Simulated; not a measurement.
Input:

End structure of a thin layer of composition Te2Pd (3 atoms a cell, 2.7 Å from the lowest to the highest atom), built from the crystal Te2Pd of space group 164, at the in-plane lattice given:

```yaml
crystal:
  lattice:
    - [4.07009, 0.00000, 0.00000]
    - [-2.03504, 3.52480, 0.00000]
    - [0.00000, 0.00000, 20.00000]
  atoms:
    - { symbol: Te, position: [0.66667, 0.33333, 0.40084] }
    - { symbol: Pd, position: [0.00000, 0.00000, 0.46832] }
    - { symbol: Te, position: [0.33333, 0.66667, 0.53579] }
```

Slab: 3 atoms; k 9x9x1, smearing 0.1 eV, dipole-corrected; all atoms relaxed; start symmetry kept, larger cells not searched; no spin, no spin-orbit, no U. On this mesh the layer has a gap of 0.32 eV; the work function is counted from the Fermi level that the smearing sets inside it, not from a band edge.

What work function of the top face does PBE with D3(BJ) dispersion give?

4.57 eV
